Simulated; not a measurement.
# Pressure series in InAgTe2

Consider InAgTe$_{2}$ in the chalcopyrite structure (space group I-42d, No. 122; a = 6.3535 Å, c = 12.6374 Å).

Cell and atoms are relaxed at each pressure.

Calculations: plane-wave PAW DFT at the LDA level (unnamed code 420 eV), spin-orbit coupling left out.

Candidates:
(a) pressure 15 GPa
(b) pressure 9 GPa
(c) pressure 2.1 GPa
(d) pressure 4.5 GPa

Before the change:

The band gap is zero.

**Question.** Order them by band gap, highest first.

**Answer.** (a) pressure 15 GPa (0.54 eV), (b) pressure 9 GPa (0.39 eV), (d) pressure 4.5 GPa (0.23 eV), (c) pressure 2.1 GPa (0.13 eV)

With Te present, leaving out spin-orbit coupling can change the band edges. Load acts through the strain it causes; cell and atoms are relaxed under it. No phonon test of stability was made. No other phases were tried under pressure. The final runs are not spin-polarised. Gaps under 0.05 eV, about the width of the smearing, are given as zero. The zero or small gap of InAgTe2 can change with the level of theory.
